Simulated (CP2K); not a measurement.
A self-consistent single point of N2 (P4_2/mnm, 4 atoms in the cell) with CP2K.

Method of the run: PBEsol, GPW, DZVP-MOLOPT-SR-GTH basis, GTH-PBE potentials (GTH_POTENTIALS) in CP2K.

The change in words: lattice scaled by 0.98. Reference geometry:
```
CELL_PARAMETERS angstrom
      4.14736     0.00000     0.00000
      0.00000     4.14736     0.00000
      0.00000     0.00000     5.42877
ATOMIC_POSITIONS crystal
  N  0.90428 0.90428 0.00000
  N  0.09572 0.09572 0.00000
  N  0.59572 0.40428 0.50000
  N  0.40428 0.59572 0.50000
```

Reference input (self-consistent single point, DFT PBEsol, GPW, DZVP-MOLOPT-SR-GTH basis, GTH-PBE potentials (GTH_POTENTIALS)): CUTOFF = 400 Ry; REL_CUTOFF = 50 Ry; KPOINTS/SCHEME = MONKHORST-PACK 6 6 4; GAMMA_CENTERED = T; XC_FUNCTIONAL = PBE:PBESOL; N/BASIS_SET = DZVP-MOLOPT-SR-GTH-q5; N/POTENTIAL = GTH-PBE-q5; METHOD = GPW; EPS_DEFAULT = 1e-10; NGRIDS = 5; SCF_GUESS = ATOMIC; EPS_SCF = 1e-07. This run's input differs from it in these lines:

```diff
@@ -62,3 +62,3 @@
     &CELL
-      ABC 4.14736300 4.14736300 5.42877200
+      ABC 4.06441600 4.06441600 5.32019700
       ALPHA_BETA_GAMMA 90.00000000 90.00000000 90.00000000
```

Output (repeated stretches shortened):

```
 SCF WAVEFUNCTION OPTIMIZATION

  Step     Update method      Time    Convergence         Total energy    Change
     1 NoMix/Diag. 0.20E+00      -     0.82965570       -39.1552611336 -3.92E+01
     2 Broy./Diag. 0.20E+00      -     0.03752681       -37.7350721704  1.42E+00
     3 Broy./Diag. 0.20E+00      -     0.10440295       -39.1222205596 -1.39E+00
     4 Broy./Diag. 0.20E+00      -     0.00907620       -39.8570685616 -7.35E-01
     5 Broy./Diag. 0.20E+00      -     0.00386833       -39.6811423802  1.76E-01
     6 Broy./Diag. 0.20E+00      -     0.00010739       -39.6454641827  3.57E-02
   [... 2 lines left out ...]
     9 Broy./Diag. 0.20E+00      -     0.00001807       -39.6438228553 -9.02E-05
    10 Broy./Diag. 0.20E+00      -     0.00000092       -39.6438627790 -3.99E-05
    11 Broy./Diag. 0.20E+00      -     0.00000031       -39.6438788643 -1.61E-05
    12 Broy./Diag. 0.20E+00      -     0.00000003       -39.6438802095 -1.35E-06
  *** SCF run converged in    12 steps ***

  Overlap energy of the core charge distribution:               0.00000530053553
  Self energy of the core charge distribution:                -99.40247535898159
  Core Hamiltonian energy:                                     28.28591981447405
  Hartree energy:                                              41.12790118994101
  Exchange-correlation energy:                                 -9.65523115544164

  Total energy:                                               -39.64388020947266

                     Mulliken Population Analysis

 #  Atom  Element  Kind  Atomic population                           Net charge
       1     N        1          5.000000                              0.000000
       2     N        1          5.000000                              0.000000
   [... lines left out ...]

 STRESS| Analytical stress tensor [bar]
 STRESS|                        x                   y                   z
 STRESS|      x        6.39182830929E+04  -1.13622644617E-03   3.35564647869E-08
 STRESS|      y       -1.13622644617E-03   6.39182830929E+04  -5.98626958971E-06
 STRESS|      z        3.35564647869E-08  -5.98626958971E-06   1.54649332126E+03
 STRESS| 1/3 Trace                                             4.31276865024E+04
```

The run converged in 12 iterations. Against the reference run the free energy rises by 16.4 meV/atom, the pressure goes from -0.26 to 4.31 GPa, the largest force goes from 0.363 to 3.012 eV/Å and the gap on the mesh goes from 6.800 to 6.933 eV.

The starting cell comes from a database of computed structures (which also holds hypothetical and non-ambient phases and stackings), without a prior relaxation at this level. Its lattice was rescaled by a random factor within 2.5 % of one. For this run, on top of that: lattice scaled by 0.98. Values carry the incompleteness of an atom-centred basis. The potentials were made for another functional than the one used. The fractional coordinates were held, so the scaling also shortened the stiff N–N bonds by 2 %. This accounts for the forces of about 3 eV/Å and for most of the pressure of about 4 GPa, which acts almost wholly in the xy plane, where the molecules lie. The pressure is therefore no measure of how far the cell is from its equilibrium volume with relaxed molecules.
